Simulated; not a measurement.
Reference: SrO (Fm-3m), PBE, rigid bands (plane waves, PAW, scalar-relativistic); axes and stresses refer to this cell.

```xyz
2
Lattice="0.0000 2.5612 2.5612 2.5612 0.0000 2.5612 2.5612 2.5612 0.0000" Properties=species:S:1:pos:R:3 pbc="T T T"
Sr     0.0000     0.0000     0.0000
O      2.5612     2.5612     2.5612
```

The band gap comes out as 3.31 eV and the electron conductivity mass is 0.52 mₑ. The hole conductivity mass is 1.36 mₑ.

Q: Change: biaxial stress in (001) of 1.8 GPa (compression positive). What happens to band gap, electron conductivity mass, hole conductivity mass?

A: band gap moves little, to 3.27 eV; electron conductivity mass moves little, to 0.52 mₑ; hole conductivity mass decreases to 1.26 mₑ.

Q: Change: biaxial stress in (111) of -1.8 GPa (compression positive). What happens to band gap, electron conductivity mass, hole conductivity mass?

A: band gap moves little, to 3.29 eV; electron conductivity mass moves little, to 0.52 mₑ; hole conductivity mass goes up to 1.51 mₑ.

Q: Change: biaxial stress in (111) of 3.6 GPa (compression positive). What happens to band gap, electron conductivity mass, hole conductivity mass?

A: band gap moves little, to 3.26 eV; electron conductivity mass moves little, to 0.51 mₑ; hole conductivity mass rises to 1.45 mₑ.

Q: Change: hydrostatic pressure of 10.8 GPa (compression positive). What happens to band gap, electron conductivity mass, hole conductivity mass?

A: band gap moves little, to 3.22 eV; electron conductivity mass drops to 0.49 mₑ; hole conductivity mass drops to 1.22 mₑ.

Q: Change: hydrostatic pressure of 7.2 GPa (compression positive). What happens to band gap, electron conductivity mass, hole conductivity mass?

A: band gap moves little, to 3.26 eV; electron conductivity mass decreases to 0.50 mₑ; hole conductivity mass drops to 1.26 mₑ.

Q: Change: uniaxial stress along [001] of 1.8 GPa (compression positive). What happens to band gap, electron conductivity mass, hole conductivity mass?

A: band gap moves little, to 3.24 eV; electron conductivity mass moves little, to 0.52 mₑ; hole conductivity mass drops to 1.20 mₑ.

Masses are for dilute carriers at 300 K, harmonic means over directions unless an axis is named. Spin-orbit coupling is left out unless a row names it. Stresses and pressures are the targets of the relaxation.  The structure type is held under load, also where the real crystal would transform.
